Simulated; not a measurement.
## CsPbBr3: Cs vacancy

The reference is a 15-atom supercell of CsPbBr₃ in the cubic perovskite structure (space group Pm-3m, No. 221; a = 5.872 Å) at its relaxed geometry.

One thing is altered: a neutral Cs vacancy, atoms relaxed at fixed cell, starting from a slightly rattled geometry.

Calculations: DFT with PBEsol, PAW potentials and a 420 eV plane-wave cutoff, no spin-orbit coupling, earlier PAW set. Settings: 3×4×4 k-points, 0.01 eV Fermi–Dirac smearing.

The largest displacement of a host atom from its site in the perfect cell amounts to about 0.2 Å. The mean distance from the cell's 9 Br atoms to the nearest vacancy, each atom counted once, goes up by 0.13 Å, from 4.15 Å to 4.28 Å.

Final structure:

```
Cs2Pb3Br9
1.0
    5.87206    -5.87206    -5.87206
    0.00000     5.87206    -5.87206
    5.87206     0.00000     5.87206
Cs Pb Br
2 3 9
Cartesian
  5.82601   0.02463  -5.84980
  5.89778  -0.01901  -0.01344
  8.84135  -2.96089  -2.97606
  2.94350  -2.93529  -2.94727
  2.91441   2.96778  -2.91872
  5.89201  -2.80271  -2.79394
  5.85777   2.81166  -3.11365
  5.87428   2.92902   2.91259
  2.93529   2.94548  -0.01727
  8.69160  -2.76543  -0.03604
  3.05908   2.79038  -5.87202
  2.94165   0.00472   2.90573
  8.66430  -0.01264  -2.82757
  3.08843   0.02301  -3.08247
```

In so small a cell the defect repeats every few ångströms: this is an ordered compound, not a dilute defect. Many cubic perovskites are stable only at high temperature; tilts and polar distortions were not tested. The defect cell was run with spin polarisation and ends non-magnetic. This is not the structure that CsPbBr3 has at room temperature and ambient pressure.
